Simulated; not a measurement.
In2Bi (P6/mmm, No. 191, 3 atoms in the cell; start mp-571172), treated with LDA (PAW).

Run with plane-wave cutoff 520 eV, 12×12×16 k mesh (along the axes of the cell as run), Fermi–Dirac smearing 0.05 eV, scalar-relativistic PAW data made under PBE.

Cell (relaxed at this level):

BiIn2 is taken in the hexagonal space group P6/mmm (No. 191), Pearson symbol hP3. Cell: a = 5.351 Å, b = 5.351 Å, c = 3.251 Å, α = 90.00°, β = 90.00°, γ = 120.00°. In on 2d has 3 In at 3.089 Å and 2 In at 3.251 Å and 6 Bi at 3.491 Å. Bi on 1a is surrounded by 2 Bi at 3.251 Å and 12 In at 3.491 Å. (Neighbours: up to the widest gap in distance over summed covalent radii, below 1.35, at either atom.)

Task: Give the computed bulk modulus.

Result: 
* **bulk modulus**: 49.5 GPa

The run finds no gap.

Note: the bulk modulus is −V dP/dV from two relaxed cells at ±2 % in volume; the relaxation could not lower the start's symmetry, so the cell can be a saddle point above a distorted one.

Spin–orbit coupling is not included; it can shift volumes and moduli of such heavy elements.

Static lattice: no zero-point or thermal effects.

The relaxation at zero pressure took very roughly 2.2 core-minutes; the two cells at ±2 % come on top.

A start named mp-… is a Materials Project structure, which need not be a measured phase.
